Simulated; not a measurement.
Pressure series in InSb

Start from InSb in the zinc blende structure (space group F-43m, No. 216).

```
InSb
1.0
    0.00000     3.31748     3.31748
    3.31748     0.00000     3.31748
    3.31748     3.31748     0.00000
Sb In
1 1
Direct
  0.75000   0.75000   0.75000
  0.00000   0.00000   0.00000
```

Cell and atoms are relaxed at each pressure.

Method: Kohn–Sham DFT with the PBE functional, run with PAW and 420 eV plane waves, scalar-relativistic without spin-orbit coupling, earlier PAW set.

### Question
Only one of these has no band gap. Which?
A) pressure 75 GPa
B) pressure 50 GPa
C) pressure −1 GPa

### Answer
C, pressure −1 GPa. Computed: pressure 50 GPa: 0.37 eV; pressure −1 GPa: zero; pressure 75 GPa: 0.05 eV

With Sb present, leaving out spin-orbit coupling can change the band edges. Load acts through the strain it causes; cell and atoms are relaxed under it. Whether these cells are dynamically stable was not tested. Tetrahedral semiconductors of this kind turn to denser phases somewhere between about 1 and 50 GPa; those were not computed, so compressed cells here can lie past the real transition. All final runs are without spin polarisation. The zero or small gap of InSb can change with the level of theory.
